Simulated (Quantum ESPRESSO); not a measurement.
Quantum ESPRESSO run on Re (P-3m1, 2 atoms in the cell): self-consistent single point.

Level of theory: PBE, GBRV 1.5 ultrasoft (PBE) pseudopotentials (plane waves; Quantum ESPRESSO).

```xyz
2
Lattice="1.3731 -2.3783 0.0000 1.3731 2.3783 0.0000 0.0000 0.0000 4.4377" Properties=species:S:1:pos:R:3 pbc="T T T"
Re     1.3731     0.7928     1.1594
Re     1.3731    -0.7928     3.3283
```

Reference input (self-consistent single point, DFT, PBE, plane waves, GBRV 1.5 ultrasoft (PBE) pseudopotentials): ecutwfc = 40 Ry; ecutrho = 320 Ry; occupations = smearing; smearing = gauss; degauss = 0.0073499 Ry; potentials = {Re: re_pbe_v1.2.uspp.F.UPF}; K_POINTS = automatic 8 8 5 0 0 0; conv_thr = 1e-10 Ry; mixing_beta = 0.4. This run's input differs from it in these lines:

```diff
@@ -16,5 +16,3 @@
     ecutrho = 320,
-    occupations = 'smearing',
-    smearing = 'gauss',
-    degauss = 0.0073499,
+    occupations = 'tetrahedra_opt',
 /
@@ -30,3 +28,3 @@
 K_POINTS {automatic}
-8 8 5  0 0 0
+13 13 7  0 0 0
 CELL_PARAMETERS {alat}
```

Output (repeated stretches shortened):

```
     Self-consistent Calculation

     iteration #  1     ecut=    40.00 Ry     beta= 0.40

---- Real-time Memory Report at c_bands before calling an iterative solver
           213 MiB given to the printing process from OS
            53 MiB allocation reported by mallinfo(arena+hblkhd)
------------------

     negative rho (up, down):  2.773E-01 0.000E+00

     total energy              =    -381.29632290 Ry
     estimated scf accuracy    <       0.34621902 Ry

     iteration #  2     ecut=    40.00 Ry     beta= 0.40

---- Real-time Memory Report at c_bands before calling an iterative solver
   [... lines left out ...]
           250 MiB given to the printing process from OS
            63 MiB allocation reported by mallinfo(arena+hblkhd)
------------------

     negative rho (up, down):  2.775E-01 0.000E+00

     total energy              =    -381.31038591 Ry
     estimated scf accuracy    <          4.2E-09 Ry

     iteration # 11     ecut=    40.00 Ry     beta= 0.40

---- Real-time Memory Report at c_bands before calling an iterative solver
           250 MiB given to the printing process from OS
            63 MiB allocation reported by mallinfo(arena+hblkhd)
------------------

     negative rho (up, down):  2.775E-01 0.000E+00
     End of self-consistent calculation

     the Fermi energy is    24.7754 ev

!    total energy              =    -381.31038591 Ry
     estimated scf accuracy    <          2.3E-11 Ry

     convergence has been achieved in  11 iterations

     negative rho (up, down):  2.775E-01 0.000E+00

     Forces acting on atoms (cartesian axes, Ry/au):

     atom    1 type  1   force =     0.00000000    0.00000000   -0.00990631
     atom    2 type  1   force =     0.00000000    0.00000000    0.00990631

     Total force =     0.014010     Total SCF correction =     0.000006

     negative rho (up, down):  2.775E-01 0.000E+00
          total   stress  (Ry/bohr**3)                   (kbar)     P=      119.28
   0.00079855   0.00000000   0.00000000          117.47        0.00        0.00
   0.00000000   0.00079855   0.00000000            0.00      117.47        0.00
   0.00000000   0.00000000   0.00083549            0.00        0.00      122.90

   JOB DONE.
```

The run converged in 11 iterations. Against the reference run the free energy rises by 7.5 meV/atom, the pressure stays near 11.93 GPa while the zz stress (positive for compression) goes from 12.70 to 12.29 GPa and the largest force goes from 0.382 to 0.255 eV/Å. The k-mesh and the occupation scheme change together, so these shifts can't be put down to either alone. Quantum ESPRESSO also warns that forces and stresses with tetrahedra are not recommended, so the new force and stress aren't converged reference values.

The starting cell has typed, rounded lattice constants, without a prior relaxation at this level. Its lattice was rescaled by up to half a per cent. One atom was moved a little off its site on purpose. Spin polarisation is off. With a pressure of about 12 GPa the cell is away from its equilibrium volume at this level.

Cost on one core of a shared machine: roughly 50 s.
